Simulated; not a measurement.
Troubleshooting the program: a failed run on Cr₂O₃ (R-3c, 10 atoms in the cell). The aim is a self-consistent single point with DFT, PBE+U, plane waves, PAW files.

Cell that was meant: a = 5.3749 Å, b = 5.3749 Å, c = 5.3749 Å, α = 55.75°, β = 55.75°, γ = 55.75°.

Part of the input:

Input:
```yaml
  spin_polarized: true
scf:
  occupations:
    method: fixed
output:
  forces: true
  eigenvalues: true
```

Output (repeated stretches shortened):

```
Error: inconsistent input (scf.occupations.method, magnetization): a σ = 0 step fill (method: fixed, or a smearing width below the step floor) with no hard lock on the total moment puts the same N_el/2 bands in each spin channel, which gives a total moment of zero, but the starting moments sum to +12.0000 μB; make the starting moments (crystal.atoms[].spin / magnetization.per_species / magnetization.initial_magnetization) sum to zero, or set magnetization.spin_locking.lock_magnetization: hard with an even integer magnetization.initial_magnetization, or use a smearing method with a finite width, such as fermi_dirac
```

### Question
Read the log: what does the program object to, and what is the fix?

### Answer
The fault is fixed occupations in a spin-polarised run with a free moment. Fixed occupations then put the same number of electrons in each spin channel, which gives a total moment of zero, but the starting moments sum to 12 μB. To fix it, use a smearing, lock the total moment, or make the starting moments sum to zero, as in an antiferromagnet. The program stopped before any SCF iteration.

An input that runs soundly differs in these lines (not the only fix; some lines may just follow from the change or write a value another way):
```diff
-    method: fixed
+    method: gaussian
+    width: 0.1 eV
```

With that input, the run converged in 22 iterations: free energy E − TS (on the zero of these files) -16911.8017 eV; top of the valence band (on the code's own zero) 11.04 eV; gap on the k-point mesh 2.50 eV; pressure 5.83 GPa; largest force (vector length) 0.069 eV/Å (DFT, PBE+U, plane waves, PAW files).

On the sound input: the starting cell comes from a database of computed structures (which also holds hypothetical and non-ambient phases and stackings), without a prior relaxation at this level. Its lattice was rescaled by a random factor within 2.5 % of one. The magnetic order is ferromagnetic (12 μB per cell), as in the typed start, whereas real Cr₂O₃ is an antiferromagnet, so the energy, gap and pressure above aren't those of its ground state. Other orders were not searched systematically. With U or open f shells several self-consistent states can exist. The program warned that, by what it read of turns of the moments, another magnetic order lies lower. With a pressure of about 6 GPa the cell is away from its equilibrium volume at this level. The program's pressure includes its estimate of the finite-basis (Pulay) stress. Without the estimate this run gives 5.33 GPa.

These are the values that this program gave, and no reference: magnets with a U can end in a higher state.
